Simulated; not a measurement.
**PbS: tensor shear ε_xy = −0.29 %**

Take PbS in the rock salt structure (space group Fm-3m, No. 225; a = 6.0091 Å) as the base. Axes: x, y, z lie along the cube axes.

It is then changed as follows: tensor shear ε_xy = −0.29 % (engineering shear γ = -0.0058), atoms relaxed at fixed cell.

All numbers come from PBE (plane waves to 420 eV, PAW, without spin-orbit coupling). k-mesh 10×10×10 (Γ-centred); smearing 0.05 eV (Fermi–Dirac).

```tsv
quantity	base	changed	shift
volume per atom	27.12 Å³	27.12 Å³	0.00 Å³
space group	Fm-3m (No. 225)	Immm (No. 71)	–
shortest interatomic distance	300.5 pm	300.5 pm	0.0 pm
energy relative to the base (free energy F)	0 meV/atom	+0.1 meV/atom	+0.1 meV/atom
pressure (mean of the normal stresses, compression positive)	0.00 GPa	0.00 GPa	0.00 GPa
band gap	0.49 eV	0.47 eV	-0.025 eV
gap character	–	indirect, S → R	–
hole mass	–	0.19 mₑ along k, 0.13 mₑ across (at L)	–
valley order (the lowest conduction-band minima on the path, energy above the VBM, named in the base's zone)	L along ⟨111⟩ 0.49 eV; a point along ⟨110⟩, about 0.6 Å⁻¹ from Γ 1.36 eV	L along [111] 0.47 eV; L along [1-1-1] 0.50 eV; a point along [110], about 0.6 Å⁻¹ from Γ 1.32 eV; a point along [1-10], about 0.6 Å⁻¹ from Γ 1.38 eV	–
stress (xx, yy, zz, yz, xz, xy; compression positive)	–	(0.00, 0.00, 0.00, 0.00, 0.00, 0.12) GPa	–
```

Final structure:

```yaml
crystal:
  lattice:
    - [-0.00871, 3.00453, 3.00453]
    - [3.00453, -0.00871, 3.00453]
    - [2.99581, 2.99581, 0.00000]
  atoms:
    - { symbol: Pb, position: [0.00000, 0.00000, 0.00000] }
    - { symbol: S, position: [0.50000, 0.50000, 0.50000] }
```

Cost of the whole job for the changed cell (relaxation, final SCF and bands): roughly 13 core-seconds.

With Pb present, leaving out spin-orbit coupling can change the band edges. The cells carry an imposed strain or load. Effective masses come from finite differences of ±0.01 Å⁻¹. Along k means along the line from Γ to the band edge. No phonon test of stability was made. The base started in Pnma and relaxed to Fm-3m at this level. k-point labels follow each cell's own Brillouin zone.

The program is a first-principles code.
